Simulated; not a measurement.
## A computed series for MnO: pressure series

Consider MnO in the rock salt structure (space group Fm-3m, No. 225; a = 4.335 Å; ferromagnetic).

Cell and atoms are relaxed at each pressure.

Calculations: PBEsol/PAW, no spin-orbit coupling.

Notes on the quantities. enthalpy: H = E + PV relative to the base's energy.

```
case                   enthalpy  largest site moment  lattice parameter a
----------------  -------------  -------------------  -------------------
base                          –              3.80 μB              4.335 Å
pressure −2 GPa   -0.13 eV/atom              3.86 μB              4.361 Å
pressure −1 GPa   -0.06 eV/atom              3.83 μB              4.348 Å
pressure 0.3 GPa  +0.02 eV/atom              3.79 μB              4.331 Å
pressure 0.7 GPa  +0.04 eV/atom              3.78 μB              4.326 Å
pressure 1.5 GPa  +0.09 eV/atom              3.76 μB              4.315 Å
pressure 3 GPa    +0.19 eV/atom              3.72 μB              4.297 Å
pressure 5 GPa    +0.31 eV/atom              3.67 μB              4.277 Å
pressure 7.5 GPa  +0.46 eV/atom              3.63 μB              4.253 Å
pressure 10 GPa   +0.61 eV/atom                    ?                    ?
```

Task: Some entries are withheld; estimate them.

Result: 
- pressure 10 GPa, largest site moment: 3.57 μB
- pressure 10 GPa, lattice parameter a: 4.231 Å

Load acts through the strain it causes; cell and atoms are relaxed under it. Whether these cells are dynamically stable was not tested. No other phases were tried under pressure. No Hubbard U is applied and the magnetic state is the run's own (MnO ferromagnetic); other magnetic orders, which need larger cells, were not tried and can change the gap. In its common phase, real MnO is an antiferromagnetic insulator at low temperature.
